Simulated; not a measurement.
fcc Al (1 1 1) on wurtzite GaN (0 0 1), 1 H added to 3 surface sites at each interface (film strained to the substrate, faces as cut)

A periodic stack without vacuum, fcc Al (1 1 1) on wurtzite GaN (0 0 1), 1 H added to 3 surface sites at each interface (film strained to the substrate, faces as cut): substrate slab Ga18N18, film Al16H2, surface cells [[-1, 1], [-1, -2]] and [[0, -2], [2, 0]], film strained by -2.5 and -2.5 %, faces Ga/N and Al/Al as cut (like faces can put a slab off its formula). The GaN is cut through its close Ga–N double layer, so each Ga or N atom at a face keeps only one of its four Ga–N bonds; the usual cut of this plane leaves three.

The start was prepared with a machine-learned potential, and the result is one local minimum, with the in-plane cell held and forces under 0.04 eV/Å; the film can end far from its bulk form.

The numbers are results of PBE (plane waves to 420 eV, PAW), not measurements. Scalar-relativistic, without spin–orbit coupling; the runs are not spin-polarised; PBE gaps are too small against experiment. Its k-point mesh 6×6×1, Fermi–Dirac width 0.05 eV.

- interface area: 26.9 Å²
- period: 26.42 Å
- gaps between the outermost atoms of slab and film along the normal at the two interfaces, H counted with the film: 0.19 Å (N to Al) and 0.14 Å (Ga to the added H, not to Al, which lies much farther from the Ga)
- Al–N contacts across the interfaces within 1.22 times the sum of covalent radii: 10, mean 1.94 Å
- Al–Ga contacts across the interfaces within 1.22 times the sum of covalent radii: 4, mean 2.71 Å
- Ga–H contacts across the interfaces within 1.22 times the sum of covalent radii: 1, mean 1.86 Å
- estimate of the barrier: withheld, since the two interfaces are unlike
- slope of the mean potential energy in the substrate: -4.7 MV/cm × e

```
CELL_PARAMETERS angstrom
      5.57376    -0.00171    -0.09460
     -2.78884     4.82432    -0.15519
      0.48761    -2.96679    26.56512
ATOMIC_POSITIONS crystal
  Ga 0.89062 0.29993 0.02189
  Ga 0.19182 0.85468 0.02209
  Ga 0.53980 0.56686 0.01929
  Ga 0.24916 0.32328 0.12032
  Ga 0.58344 0.98982 0.12051
  Ga 0.91495 0.65830 0.12179
  N  0.90565 0.30476 0.09726
  N  0.23979 0.97000 0.09765
  N  0.57226 0.63538 0.09658
  N  0.28110 0.38812 0.19596
  N  0.61473 0.05447 0.19593
  N  0.94764 0.72186 0.19659
  Ga 0.95759 0.40778 0.22002
  Ga 0.29193 0.07550 0.21994
  Ga 0.62396 0.74199 0.22011
  Ga 0.33275 0.49267 0.31866
  Ga 0.66651 0.15992 0.31943
  Ga 0.00015 0.82696 0.31931
  N  0.98904 0.47271 0.29525
  N  0.32342 0.13916 0.29518
  N  0.65685 0.80675 0.29529
  N  0.36416 0.55677 0.39341
  N  0.69853 0.22403 0.39487
  N  0.03262 0.89211 0.39480
  Ga 0.04433 0.57800 0.41823
  Ga 0.37618 0.24915 0.41831
  Ga 0.70503 0.90670 0.41827
  Ga 0.41484 0.66703 0.52223
  Ga 0.74900 0.32227 0.51495
  Ga 0.08706 0.99886 0.51497
  N  0.07694 0.64230 0.49334
  N  0.41055 0.31846 0.49363
  N  0.73457 0.96645 0.49357
  N  0.37651 0.73859 0.60464
  N  0.80242 0.37066 0.58805
  N  0.15403 0.07568 0.58808
  Al 0.01543 0.74313 0.61180
  Al 0.57368 0.79242 0.66854
  Al 0.09142 0.34147 0.62332
  Al 0.50231 0.16595 0.62298
  Al 0.38392 0.33447 0.71832
  Al 0.88599 0.33951 0.71810
  Al 0.38753 0.87302 0.75612
  Al 0.89800 0.86922 0.75614
  Al 0.68411 0.95556 0.84665
  Al 0.18937 0.95995 0.84815
  Al 0.66879 0.42379 0.81606
  Al 0.17629 0.43049 0.81480
  Al 0.96758 0.51536 0.90976
  Al 0.46921 0.51915 0.91464
  Al 0.97713 0.03318 0.93844
  Al 0.48552 0.04908 0.94441
  H  0.88063 0.78622 0.66539
  H  0.88674 0.89987 0.01412
```
